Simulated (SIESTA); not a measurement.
Short convergence ladders for Bi (R-3m, 2 atoms in the cell)

```
CELL_PARAMETERS angstrom
      4.14499    -2.26363     0.00000
      4.14499     2.26363     0.00000
      2.90880     0.00000     3.72073
ATOMIC_POSITIONS crystal
  Bi 0.23400 0.23400 0.23400
  Bi 0.76600 0.76600 0.76600
```

Base method: GGA PBEsol, numerical atomic orbitals TZP, PseudoDojo PBEsol standard norm-conserving potentials (rewritten from UPF to PSML) (SIESTA).

Base settings: XC.functional = GGA; XC.authors = PBEsol; potentials = PseudoDojo PBEsol standard; PAO.BasisSize = TZP; PAO.EnergyShift = 0.01 Ry; MeshCutoff = 300 Ry; kgrid.MonkhorstPack = 7 7 7; OccupationFunction = MP; OccupationMPOrder = 0; ElectronicTemperature = 100 meV.

Core times come from one kind of shared machine, to one figure; runs under 30 s give none.

**The force threshold of a relaxation**

On Bi (R-3m, 2 atoms in the cell): one atom moved by 0.15 angstrom.

In this ladder: MD.TypeOfRun = CG; MD.Steps = 40.

The mesh stays at the base's, so the ladder's end is converged at best in this setting alone.

Only quantities that move along the ladder and can be compared are tabulated.

| MD.MaxForceTol | free energy less the last step's (meV/atom) | largest force left (eV/Å) | relaxation steps | core time / last (rough) |
|---|---|---|---|---|
| 0.2 eV/Ang | 0.27 | 0.0545 | 3 | 0.2 |
| 0.1 eV/Ang | 0.27 | 0.0545 | 3 | 0.2 |
| 0.05 eV/Ang | 0.07 | 0.0095 | 5 | 0.3 |
| 0.03 eV/Ang | 0.07 | 0.0095 | 5 | 0.2 |
| 0.02 eV/Ang | 0.07 | 0.0095 | 5 | 0.3 |
| 0.01 eV/Ang | 0.07 | 0.0095 | 5 | 0.3 |
| 0.005 eV/Ang | 0.06 | 0.0023 | 7 | 0.4 |
| 0.002 eV/Ang | 0.00 | 0.0019 | 19 | 0.8 |
| 0.001 eV/Ang | 0.00 | 0.0002 | 23 | 1 |

Coarsest MD.MaxForceTol that holds the free energy within 0.1 meV/atom of the last step, with all finer ones: 0.05 eV/Ang, at about 0.3 of the last step's time; the step before is off by 0.27 meV/atom.

Coarsest MD.MaxForceTol that holds the largest force left within 0.005 eV/Å of the last step, with all finer ones: 0.005 eV/Ang, at about 0.4 of the last step's time; the step before is off by 0.0092 eV/Å.

Two neighbours can agree and both be off: 0.2 eV/Ang and 0.1 eV/Ang differ by 0.00 meV/atom in the free energy, yet lie about 0.27 meV/atom from the last step.

**The size of a vacancy's supercell**

On Bi (R-3m, 4 atoms in the cell), and larger cells.

Steps: 2 x 1 x 1 supercell, one Bi atom taken out, nothing relaxed; 2 x 2 x 1 supercell, one Bi atom taken out, nothing relaxed; and so on, with the mesh thinned in proportion.

Only quantities that move along the ladder and can be compared are tabulated.

```tsv
atoms	unrelaxed vacancy energy (eV)	core time / last (rough)
4	1.969	0.2
8	1.893	0.4
16	1.911	1
```

Smallest size that holds the unrelaxed vacancy energy within 0.05 eV of the last step, with all finer ones: 8, at about 0.4 of the last step's time; the step before is off by 0.058 eV. The last step, 16 atoms, is itself a small cell whose vacancies lie close to their images, so this agreement doesn't show that the energy of a lone vacancy is reached.

On the base run: the starting cell has typed, rounded lattice constants, without a prior relaxation at this level. Its lattice was rescaled by up to half a per cent. Values carry the incompleteness of an atom-centred basis.
